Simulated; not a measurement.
BP: response to strain

Consider BP in the zinc blende structure (space group F-43m, No. 216; a = 4.5366 Å). Axes: x, y, z lie along the cube axes.

Strains are applied to the cell and any free atomic positions relax.

Level of theory: r2SCAN, no spin-orbit coupling.

Candidates:
(a) uniaxial strain ε_zz = +0.50 %
(b) uniaxial strain ε_zz = +3.00 %
(c) uniaxial strain ε_zz = +1.00 %

Notes on the quantities. energy relative to the base: free energy F.

Question: Order them by energy relative to the base, lowest first.

Answer: (a) uniaxial strain ε_zz = +0.50 % (+0.3 meV/atom), (c) uniaxial strain ε_zz = +1.00 % (+1.3 meV/atom), (b) uniaxial strain ε_zz = +3.00 % (+12 meV/atom)

Stability against distortions was not tested.
